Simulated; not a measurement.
## PBE against r2SCAN: Li, Li → Be

Consider Li in the bcc (W type) structure (space group Im-3m, No. 229; a = 3.435 Å).

(Cell as relaxed with PBE.)

Levels (PAW, earlier PAW set): PBE (420 eV, no spin-orbit coupling); r2SCAN (500 eV, no spin-orbit coupling).

Each level relaxes its own structure.

```tsv
base	PBE	r2SCAN
volume per atom	20.26 Å³	21.00 Å³
lattice parameter a	3.435 Å	3.476 Å
band gap	zero	zero
```

Now apply this change: every Li is replaced by Be; the structure is relaxed again.

```csv
quantity,PBE,r2SCAN
band gap,zero,zero
volume per atom,7.81 Å³,7.81 Å³
```

For Be, the two agree on the band gap and volume per atom; for Li, r2SCAN gives the larger volume. Neither level is exact; r2SCAN is the comparison here, not a measurement.

No phonon test of stability was made. For Be in this form, whether it has been made was not checked. This is not the structure that Be has at room temperature and ambient pressure.
